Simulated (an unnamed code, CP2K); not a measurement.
An unnamed-code input for a self-consistent single point of HgI2 (Cmc2_1, 6 atoms in the cell) (DFT, PBEsol, plane waves, PAW files made with PBE):

Unnamed-code input:
```yaml
# HgI2
crystal:
  lattice:
    - [2.417236, -3.628067, 0.000000]
    - [2.417236, 3.628067, 0.000000]
    - [0.000000, 0.000000, 13.626196]
  atoms:
    - { symbol: Hg, position: [0.656510, 0.343490, 0.001250] }
    - { symbol: Hg, position: [0.343490, 0.656510, 0.501250] }
    - { symbol: I, position: [0.602650, 0.397350, 0.631100] }
    - { symbol: I, position: [0.397350, 0.602650, 0.131100] }
    - { symbol: I, position: [0.084970, 0.915030, 0.370940] }
    - { symbol: I, position: [0.915030, 0.084970, 0.870940] }
basis:
  ecutwfc: 30.9 Ry
kpoints:
  mp_grid: { grid: [4, 4, 1] }
hamiltonian:
  xc: pbesol
  pseudopotentials: { paw: { folder: ./paw }, kind: paw }
scf:
  occupations: { method: fixed }
output:
  forces: true
  eigenvalues: true
  stress: true
```

Write the same calculation as an input for CP2K.

One input that does it (others would too):

```
&GLOBAL
  PROJECT calc
  RUN_TYPE ENERGY_FORCE
  PRINT_LEVEL MEDIUM
&END GLOBAL
&FORCE_EVAL
  METHOD Quickstep
  STRESS_TENSOR ANALYTICAL
  &DFT
    BASIS_SET_FILE_NAME BASIS_MOLOPT_UZH
    POTENTIAL_FILE_NAME POTENTIAL_UZH
    &QS
      METHOD GPW
      EPS_DEFAULT 1E-10
    &END QS
    &MGRID
      CUTOFF 500
      REL_CUTOFF 40
      NGRIDS 5
    &END MGRID
    &SCF
      SCF_GUESS ATOMIC
      EPS_SCF 1E-7
      MAX_SCF 100
      ADDED_MOS 9
      &DIAGONALIZATION
        ALGORITHM STANDARD
      &END DIAGONALIZATION
      &MIXING
        METHOD BROYDEN_MIXING
        ALPHA 0.3
        NBUFFER 12
        BETA 1.5
      &END MIXING
    &END SCF
    &KPOINTS
      SCHEME MONKHORST-PACK 4 4 1
      GAMMA_CENTERED T
    &END KPOINTS
    &XC
      &XC_FUNCTIONAL
        &PBE
          PARAMETRIZATION PBESOL
        &END PBE
      &END XC_FUNCTIONAL
    &END XC
    &PRINT
      &MO
        EIGENVALUES T
        OCCUPATION_NUMBERS T
        NDIGITS 8
        FILENAME mo
        &EACH
          QS_SCF 0
        &END EACH
        ADD_LAST NUMERIC
      &END MO
      &MULLIKEN ON
      &END MULLIKEN
    &END PRINT
  &END DFT
  &SUBSYS
    &CELL
      A 4.35957600 0.00000000 0.00000000
      B -1.67902600 4.02327900 0.00000000
      C 0.00000000 0.00000000 13.62619600
      PERIODIC XYZ
    &END CELL
    &COORD
      SCALED
      Hg       0.65651000     0.34349000     0.00125000
      Hg       0.34349000     0.65651000     0.50125000
      I        0.60265000     0.39735000     0.63110000
      I        0.39735000     0.60265000     0.13110000
      I        0.08497000     0.91503000     0.37094000
      I        0.91503000     0.08497000     0.87094000
    &END COORD
    &KIND Hg
      BASIS_SET DZVP-MOLOPT-PBE-GTH-q12
      POTENTIAL GTH-PBE-q12
    &END KIND
    &KIND I
      BASIS_SET DZVP-MOLOPT-PBE-GTH-q7
      POTENTIAL GTH-PBE-q7
    &END KIND
  &END SUBSYS
  &PRINT
    &FORCES ON
    &END FORCES
    &STRESS_TENSOR ON
    &END STRESS_TENSOR
  &END PRINT
&END FORCE_EVAL
```

Basis, cutoffs, solver keys and any potentials are the target program's own. This input uses DFT PBEsol, GPW, DZVP-MOLOPT-PBE-GTH basis, GTH-PBE potentials (POTENTIAL_UZH).

The starting cell comes from a database of computed structures (which also holds hypothetical and non-ambient phases and stackings), without a prior relaxation at this level. Its lattice was rescaled by a random factor within 2.5 % of one. For this run, on top of that: lattice scaled by 0.98.
